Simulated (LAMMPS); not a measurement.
Symmetric tilt boundaries about [1-10] in Cu (fcc) at 0 K, each the lowest of many starting structures. The coherent twin, the deepest energy cusp of this family, is not among them.

Model: classical force field (static), pair style eam/alloy, file AlCu.eam.alloy; code LAMMPS.

| rotation (°) | energy | Σ | excess volume | plane |
|---|---|---|---|---|
| 20.1 | 0.568 J/m² | 33 | 0.18 Å | (118) |
| 26.5 | 0.657 J/m² | 19 | 0.19 Å | (116) |
| 38.9 | 0.577 J/m² | 9 | 0.14 Å | (114) |
| 50.5 | 0.298 J/m² | 11 | 0.16 Å | (113) |
| 70.5 | 0.536 J/m² | 3 | 0.05 Å | (112) |
| 86.6 | 0.559 J/m² | 17 | 0.02 Å | (223) |
| 121 | 0.469 J/m² | 33 | 0.24 Å | (554) |
| 141 | 0.787 J/m² | 9 | 0.22 Å | (221) |
| 148 | 0.815 J/m² | 27 | 0.22 Å | (552) |
| 153 | 0.791 J/m² | 19 | 0.24 Å | (331) |
